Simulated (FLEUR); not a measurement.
Convergence tests of two settings on a (111) slab of Ge (cut from a parent of space group no. 227; 4 atoms in the cell)

```xyz
4
Lattice="4.0208 0.0000 0.0000 2.0104 3.4821 0.0000 0.0000 0.0000 19.7452" Properties=species:S:1:pos:R:3 pbc="T T T"
Ge     1.5078     0.8705     7.0000
Ge     1.5078     0.8705     9.4623
Ge     3.5182     2.0312    10.2830
Ge     3.5182     2.0312    12.7452
```

Base method: PBE, all-electron FLAPW (FLEUR, film geometry), scalar-relativistic valence.

Base settings: Kmax = 3.8 1/bohr; GmaxXC = 11.4 1/bohr; xcFunctional = pbe; jspins = 1; l_soc = F; mode = hist; fermiSmearingEnergy = 0.00036749 Htr; mesh (inpgen div1-3) = 3 3 1; inpgen gamma flag = false; Gmax = 11.4 1/bohr.

Core times come from one kind of shared machine, to one figure; runs under 30 s give none.

**The k-point mesh**

Moved along: kpt_gamma.

Only quantities that move along the ladder and can be compared are tabulated.

```tsv
kpt_div	free energy less the last step's (meV/atom)	core time / last (rough)
2 2 1	116.14	0.08
3 3 1	160.70	0.06
4 4 1	33.51	0.09
8 8 1	1.94	0.2
11 11 1	-0.11	0.2
13 13 1	0.85	0.2
15 15 1	-1.27	0.5
18 18 1	-0.61	0.4
21 21 1	-0.21	0.8
24 24 1	0.00	1
```

Coarsest kpt_div that holds the free energy within 5 meV/atom of the last step, with all finer ones: 8 8 1, at about 0.2 of the last step's time; the step before is off by 34 meV/atom.

**The setting dVac**

Moved along: dTilda.

The mesh stays at the base's, so the ladder's end is converged at best in this setting alone.

Only quantities that move along the ladder and can be compared are tabulated.

| dVac | free energy less the last step's (meV/atom) | core time / last (rough) |
|---|---|---|
| 15.48 bohr | -11.66 | 0.4 |
| 15.98 bohr | -10.56 | 0.3 |
| 16.98 bohr | -7.46 | 0.5 |
| 18.48 bohr | -3.37 | 0.6 |
| 19.48 bohr | -3.27 | 0.7 |
| 21.48 bohr | 0.00 | 1 |

Coarsest dVac that holds the free energy within 5 meV/atom: not settled: the last two steps still differ by 3.3 meV/atom, over half the tolerance, so the ladder does not show it.

On the base run: the starting cell has typed, rounded lattice constants, without a prior relaxation at this level. The slab is cut from that crystal, and its faces are unrelaxed. The cut leaves each face atom with one bond and three dangling bonds, unlike the usual (111) face with one dangling bond per atom, so the energies belong to this unusual termination. Its lattice was rescaled by up to half a per cent. Spin polarisation is off, though cut faces can carry moments. Values depend on the basis (sphere radii, cutoffs, local orbitals), which need not be converged.

Left out of this page: 4 runs of the series failed or unconverged.
